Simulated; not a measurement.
Start from LaN in the zinc blende structure (space group F-43m, No. 216; a = 5.546 Å; a hypothetical phase, not in the database extracts checked).

Now apply this change: the cell is scaled by 0.9577 in all directions; the atoms relax in the strained cell.

Levels (PAW): PBEsol (420 eV, no SOC); r2SCAN (500 eV, spin-orbit coupling left out); HSE06 (420 eV, no spin-orbit coupling).

One geometry, relaxed with PBEsol, under each level:

Notes on the quantities. hole mass: degenerate bands, along [100] from the X point on the [001] axis, so across the Γ–X line.

```json
[
 {"level": "PBEsol", "band gap": "1.07 eV", "lowest conduction level above the VBM at special points": "Γ 1.07 eV; K 2.13 eV; U 2.13 eV; X 2.44 eV", "electron mass": "0.40 mₑ (at Γ)", "hole mass": "0.74, 0.91 mₑ (at X)", "pressure": "149.8 kbar"},
 {"level": "r2SCAN", "band gap": "___", "lowest conduction level above the VBM at special points": "___", "electron mass": "___", "hole mass": "___", "pressure": "___"},
 {"level": "HSE06", "band gap": "2.26 eV", "lowest conduction level above the VBM at special points": "Γ 2.26 eV; K 3.10 eV; U 3.10 eV", "electron mass": "–", "hole mass": "–", "pressure": "–"}
]
```

### Question
Give the withheld r2SCAN results.

### Answer

- r2SCAN, band gap: 1.57 eV
- r2SCAN, lowest conduction level above the VBM at special points: Γ 1.57 eV; K 2.50 eV; U 2.50 eV; X 2.81 eV
- r2SCAN, electron mass: 0.42 mₑ (at Γ)
- r2SCAN, hole mass: 0.74, 0.94 mₑ (at X)
- r2SCAN, pressure: 192.0 kbar

Single points use the geometry relaxed with PBEsol. Their cutoffs differ, which shifts pressures a little. HSE06 was sampled on its mesh, a few special points and the semilocal edge points, so its gap is an upper bound. Masses are band curvatures over ±0.01 Å⁻¹ around the edge. Whether these cells are dynamically stable was not tested.
